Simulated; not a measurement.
Cost and accuracy: interaction energy of the frozen layers of PtTe2 on PtTe2 (PtTe2 octahedral (1T); facing atoms over hollows or bridges), by k-point mesh

Single points on one relaxed geometry. Cost is the processor time of all runs that the value needs, as a ratio to the cheapest row; the runs were made on one class of machine, shared with other work, so the ratios are rough and given to one figure. Meshes are listed for each cell used.

Computed with PBE+D3(BJ) (plane waves to 420 eV, PAW). Spin–orbit coupling is left out. A dipole correction is on.

```csv
setting,relative cost,interaction energy of the frozen layers (meV/Å²)
3×3×1,1,-28.07
4×4×1,1,-53.40
6×6×1,1,-50.31
9×9×1,2,-43.94
12×12×1,4,-45.77
18×18×1,7,-45.46
24×24×1,10,-45.62
```

The reference row is 24×24×1. Every row stays within 0.50 meV/Å² of the reference from 12×12×1 on (miss -0.15 meV/Å²), at a relative cost of 4 against 10.
